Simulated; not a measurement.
The reference is HgS in the zinc blende structure (space group F-43m, No. 216; a = 5.8759 Å). Axes: x, y, z lie along the cube axes.

Calculations: PBEsol, PAW, 420 eV (no spin-orbit coupling).

Before the change:

```
Property                           Result
-----------------------------  ----------
Pressure                          0.0 GPa
Shortest interatomic distance  4.808 bohr
```

Now apply this change: uniaxial strain ε_zz = −1.50 %, all other strain components held at zero; the atoms relax in the strained cell.

**Question.** Predict the new energy relative to the base, pressure and shortest interatomic distance.

**Answer.** The energy rises by 1.3 meV/atom; the pressure (mean of the normal stresses, compression positive) goes from zero to 0.9 GPa; the shortest interatomic distance shrinks by 0.024 bohr to 4.784 bohr.

With Hg present, leaving out spin-orbit coupling can change the band edges. No phonon test of stability was made. The final runs are not spin-polarised. Before the strain, the filled and empty bands touch at Γ (zero gap).
